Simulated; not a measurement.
The reference is AlAs in the zinc blende structure (space group F-43m, No. 216; a = 5.675 Å).

One thing is altered: Ga takes the place of Al on all its sites; the structure is relaxed again.

Levels (PAW): PBEsol (420 eV, scalar-relativistic without spin-orbit coupling); PBEsol+SOC (420 eV, with spin-orbit coupling).

The geometry is relaxed with PBEsol.

| Property | Value |
|---|---|
| PBEsol pressure | 0.01 GPa |
| PBEsol valence-band top at Γ | 0.00, 0.00, 0.00 eV |
| PBEsol width of the top valence band | 3.36 eV |
| PBEsol lowest conduction level above the VBM at special points | Γ 0.42 eV; L 0.92 eV; X 1.36 eV; U 1.88 eV |

**Question.** What does PBEsol+SOC give at this geometry for the pressure, valence-band top at Γ, width of the top valence band and lowest conduction level above the VBM at special points?

**Answer.** The pressure stays essentially unchanged (0.01 GPa against 0.00 GPa); the valence-band top at Γ (three highest Kramers pairs, from the VBM) goes from 0.00, 0.00, 0.00 eV to 0.00, 0.00, -0.34 eV; the width of the top valence band increases by 0.09 eV (3.36 eV → 3.45 eV); the lowest conduction level above the VBM at special points goes from Γ 0.42 eV; L 0.92 eV; X 1.36 eV; U 1.88 eV to Γ 0.31 eV; L 0.81 eV; X 1.25 eV; U 1.76 eV. The threefold valence maximum splits by Δso ≈ 0.34 eV.

Single points use the geometry relaxed with PBEsol. The spin-orbit shifts are approximate. The levels and masses belong to the bands next to the band gap. No phonon test of stability was made.
